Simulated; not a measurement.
**Y3Si (model structure, started from the A15 type, Pm-3n, No. 223, 8 atoms in the cell): properties by level of theory**

| level (code) | lattice parameter a (Å) | formation enthalpy (eV/atom) |
|---|---|---|
| PBE | 5.921 | -0.177 |
| PBEsol | 5.830 | -0.229 |
| PBE-D3(BJ) | 5.833 | -0.228 |

The program's density-functional and Hartree–Fock values are scalar-relativistic unless marked +SOC, with PAW data made under PBE.

The computed numbers hold no vibrational or temperature effects.

A model structure was made by putting elements into a prototype or built by hand; it is no filed structure, need not be a known phase, and can be a saddle point held by its symmetry.

The program is a code for electronic structure.
